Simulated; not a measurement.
A run: IrO2 with a change (isotropic strain +1.02 %); DFT with r2SCAN, PAW potentials and a 500 eV plane-wave cutoff, no spin-orbit coupling, earlier PAW set.

Input:

Input:
```yaml
crystal:
  lattice:
    - [4.5334071949, 0, 0]
    - [0, 4.5334071949, 0]
    - [0, 0, 3.1939398893]
  atoms:
    - { symbol: Ir, position: [0, 0, 0] }
    - { symbol: Ir, position: [0.5, 0.5, 0.5] }
    - { symbol: O, position: [0.308594489, 0.308594489, 0] }
    - { symbol: O, position: [0.808594489, 0.191405511, 0.5] }
    - { symbol: O, position: [0.191405511, 0.808594489, 0.5] }
    - { symbol: O, position: [0.691405511, 0.691405511, 0] }
basis: { ecutwfc: 500, ecutrho_ratio: 4, xc_grid: 4, fft_grid_basis: typed }
kpoints: { mp_grid: { grid: [11, 11, 15] } }
hamiltonian:
  xc: r2scan
  dispersion: none
  pseudopotentials: { paw: { folder: ./paw }, kind: paw }
scf: { occupations: { method: fermi_dirac, width: 0.05 }, convergence: { dr2_threshold: 0.0000000006 } }
relax: { f_tol: 0.005, max_steps: 50 }
output: { forces: true, stress: true }
checkpoint: { write: state.ck, write_every: 1000 }
```

Output (explanatory and most iteration lines left out):

```
Relaxation: its limit of steps is 50 (relax.max_steps)
Pseudopotential: Ir, paw, valence charge 17
Pseudopotential: O, paw, valence charge 6
Crystal: 6 atoms, lattice volume = 65.641 Å³
Basis set: ecut = 500 eV, 1679 PW (Γ), exchange–correlation on 144×144×96 points (64 copies of the dense FFT grid, shifted against one another)
Bands: 35, of which v1, the nominal top of the filled ones, is band 29 counted from 1 (28 counted from 0)
Symmetry: 16 space group operations
Space group: P42/mnm (ITA 136), of the structure as read, at distance tolerance 4.0e-5 Å
k-points: 168 of 1815
Functional: x = r2scan, c = r2scan; τ floored in thin density (d = 2e-4 eV/Å³)
SCF iter   1: F=—  HF=-26169.017888 eV  |F-HF|=—  |Δ(HF+E_count)|=         —  Δρ=9.34e-2  dr2=2.07e0  dr2_τ=4.50e-1  ethr=3.10e-3  ⟨swp⟩=6.0  Hψ=22408  notcnv=0
SCF iter   2: F=—  HF=-26169.477683 eV  |F-HF|=—  |Δ(HF+E_count)|=   4.60e-1  Δρ=5.43e-2  dr2=6.09e-1  dr2_τ=6.22e-2  ethr=3.10e-3  ⟨swp⟩=2.0  Hψ=7995  notcnv=0  defer=114
SCF 1 converged in 10 iterations: F = -26169.662094 eV  dr2 = 8.82e-11
relax step   1: F+E_penalty+E_count = -26169.66209415 eV  Δ(F+E_penalty+E_count) = +0.000e0 eV  max|allowed force component| = 3.169e-2 eV/Å  Δτ_max = 0.0000 Å  (10 SCF iters, accepted)
Crystal: 6 atoms, lattice volume = 65.641 Å³
SCF iter   1: F=—  HF=-26169.662199 eV  |F-HF|=—  |Δ(HF+E_count)|=         —  Δρ=1.97e-4  dr2=8.54e-6  dr2_τ=1.69e-4  ethr=1.43e-8  ⟨swp⟩=2.0  Hψ=18136  notcnv=0  defer=143
SCF iter   2: F=—  HF=-26169.662220 eV  |F-HF|=—  |Δ(HF+E_count)|=   2.15e-5  Δρ=6.97e-5  dr2=1.47e-6  dr2_τ=2.69e-7  ethr=1.43e-8  ⟨swp⟩=2.0  Hψ=10549  notcnv=0  defer=143
SCF 2 converged in 6 iterations: F = -26169.662218 eV  dr2 = 2.04e-10
relax step   2: F+E_penalty+E_count = -26169.66221792 eV  Δ(F+E_penalty+E_count) = -1.238e-4 eV  max|allowed force component| = 9.362e-3 eV/Å  Δτ_max = 0.0011 Å  (6 SCF iters, accepted)
Crystal: 6 atoms, lattice volume = 65.641 Å³
SCF iter   1: F=—  HF=-26169.662227 eV  |F-HF|=—  |Δ(HF+E_count)|=         —  Δρ=8.28e-5  dr2=1.50e-6  dr2_τ=2.98e-5  ethr=2.59e-8  ⟨swp⟩=2.0  Hψ=12181  notcnv=0  defer=145
SCF iter   2: F=—  HF=-26169.662230 eV  |F-HF|=—  |Δ(HF+E_count)|=   2.73e-6  Δρ=2.93e-5  dr2=2.61e-7  dr2_τ=4.74e-8  ethr=2.58e-9  ⟨swp⟩=2.0  Hψ=11791  notcnv=0  defer=145
SCF 3 converged in 5 iterations: F = -26169.662230 eV  dr2 = 2.42e-10
relax step   3: F+E_penalty+E_count = -26169.66222977 eV  Δ(F+E_penalty+E_count) = -1.185e-5 eV  max|allowed force component| = 5.178e-6 eV/Å  Δτ_max = 0.0004 Å  (5 SCF iters, accepted)
Crystal: 6 atoms, lattice volume = 65.641 Å³
SCF iter   1: F=—  HF=-26169.662230 eV  |F-HF|=—  |Δ(HF+E_count)|=         —  Δρ=8.26e-7  dr2=2.42e-10  dr2_τ=2.61e-11  ethr=1.00e-12  ⟨swp⟩=1.9  Hψ=23868  notcnv=0  defer=143
SCF iter   2: F=-26169.662230 eV  HF=-26169.662230 eV  |F-HF|=8.00e-11  |Δ(HF+E_count)|=  1.09e-11  Δρ=3.91e-7  dr2=8.63e-11  dr2_τ=2.23e-12  ethr=1.00e-12  ⟨swp⟩=3.4  Hψ=16120  notcnv=0
SCF 4 converged in 2 iterations: F = -26169.662230 eV  dr2 = 8.63e-11
SCF converged after 2 iterations
Free energy (F): -26169.662230 eV
Internal energy: -26169.637560 eV  (E = F + TS)
E sigma→0 (E₀):  -26169.649895 eV
Entropy (-TS):   -0.024670 eV (-4.112 meV/atom)
Fermi energy:    13.494477 eV
--- Forces (eV/Å), atoms counted from 1 ---
  atom   1  Ir     0.00000000    -0.00000000     0.00000000
  atom   2  Ir     0.00000000     0.00000000     0.00000000
  atom   3  O      0.00000564     0.00000564     0.00000000
  atom   4  O      0.00000564    -0.00000564     0.00000000
  atom   5  O     -0.00000564     0.00000564     0.00000000
  atom   6  O     -0.00000564    -0.00000564     0.00000000
--- Stress (GPa, compression-positive) ---
       -7.807140       0.000000       0.000000
        0.000000      -7.807140       0.000000
        0.000000       0.000000     -10.271952
  P = ⅓ Tr σ = -8.6287 GPa (-86.287 kbar)
--- Relaxed structure (3 steps of the walk, 3 accepted, 0 SCFs on fresh bases) ---
  atoms:
    - { symbol: Ir, position: [-3.985972455423864e-21, 7.971944910847703e-21, 0.0] }
    - { symbol: Ir, position: [0.5, 0.5, 0.5] }
    - { symbol: O, position: [0.30883054997236337, 0.30883054997236337, 0.0] }
    - { symbol: O, position: [0.8088305499723633, 0.19116945002763666, 0.5] }
    - { symbol: O, position: [0.19116945002763666, 0.8088305499723633, 0.5] }
    - { symbol: O, position: [0.6911694500276367, 0.6911694500276367, 0.0] }
```

Whether these cells are dynamically stable was not tested. No Hubbard U is applied, and correlation can decide whether such a compound is a metal. All final runs are without spin polarisation. The cell was made from IrO₂ in the rutile structure (space group P4_2/mnm, No. 136) by this change: isotropic strain +1.02 %.
